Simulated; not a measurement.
For W (Fm-3m, No. 225, 1 atom in the cell; start COD 1534935; another form than the element's usual one), LDA (PAW) gives:

| Property | Value |
|---|---|
| equilibrium lattice constant a | 3.973 Å |
| bulk modulus B0 | 311 GPa |
| cohesive energy | 9.69 eV/atom |

### Question
What does r²SCAN (plane waves, PAW) give for the same quantities?

### Answer

- lattice constant a: 4.018 Å (rises by 1.1 %)
- bulk modulus: 298 GPa (shrinks by 4.2 %)
- cohesive energy: 7.41 eV/atom (drops by 2.28 eV/atom)

Changes are worked out from the printed values.

Unless a cell is named, each level is at its own relaxed cell (LDA 15.68, r²SCAN 16.22 Å³/atom).

Levels without +SOC leave out spin–orbit coupling, which shifts energies and cells of such heavy elements.

Caveats: the bulk modulus is −V dP/dV from two relaxed cells at ±2 % in volume (LDA, r²SCAN); the relaxation could not lower the start's symmetry, so the cell can be a saddle point above a distorted one (LDA, r²SCAN). The program's density-functional and Hartree–Fock values are scalar-relativistic unless marked +SOC, with PAW data made under PBE.
